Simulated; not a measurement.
Seebeck coefficient of heavily doped n-type InP (F-43m)

InP (F-43m), n-type; conventional cell a = b = c = 5.878 Å, α = β = γ = 90.00°. Level of theory: PBEsol with spin-orbit coupling, rigid bands (plane waves, PAW). Geometry: cell and atoms relaxed with PBEsol. Sums run over bands interpolated from the self-consistent mesh; computed gap 0.54 eV. |S| is the size of the Seebeck coefficient, averaged over directions. Temperature 300 K; every row lies over 1.5 times the effective density of states N_c. For a degenerate gas in one parabolic band with a constant relaxation time, |S| = π²k_B²T·m*/(eħ²(3π²n)^(2/3)), a line through zero in x = (n/10¹⁹ cm⁻³)^(-2/3) with slope 650 μV/K × m*/mₑ.

| electron density (cm⁻³) | x | |S| (μV/K) |
|---|---|---|
| 1e18 | 4.642 | ? |
| 3e18 | 2.231 | 79 |
| 1e19 | 1.000 | 44 |
| 3e19 | 0.481 | 27 |
| 1e20 | 0.215 | 18 |

Fit |S| of the 4 rows that show it with a straight line. With u = x - 1.0, the rows have u = 1.2310, 0.0000, -0.5190, -0.7850. Means: u -0.018250, |S| 42.0. About the means, the sum of products is 72.172 and the sum of squares of u is 2.3996; the slope is their ratio. Least squares gives |S| = 42.5 + 30.08·u. Residuals (row less fit): -0.5, 1.5, 0.1, -0.9; standard error 1.3 (degrees of freedom: 2). The slope gives m* ≈ 30.1/650 = 0.046 mₑ, and the line's value at x = 0 is 12 μV/K, where the simple form has zero.

What does the fit predict for |S| at x = 4.642, and how far is the calculated value from it?

u = 3.6420, so |S| = 42.5 + 30.08 × 3.6420 = 152.1 μV/K. The calculation gives 135 μV/K, 17.1 μV/K below the prediction (14.6 % of the range of |S| in the table). The row lies outside the fitted rows, so this is an extrapolation. From the scatter of the fitted rows alone, a prediction at this place has a standard error of 3.4 μV/K, so the miss is 5.1 times that.

Left out, since |S| turns up again there as further valleys or bands fill: 3e20, 1e21 cm⁻³. The withheld row is the least degenerate, at 3.3 times N_c. From the dilute limit the run's density-of-states mass is 0.052 mₑ. Within a few times N_c even one parabolic band lies under the degenerate line, which lowers the slope and lifts the intercept; non-parabolic bands and further valleys enter both too. Series that bend far from a line aren't tabulated. Rigid bands with a gap fixed in temperature, one relaxation time for all states and one kind of carrier; polarons and phonon drag are left out, and so is whether such doping can be reached.
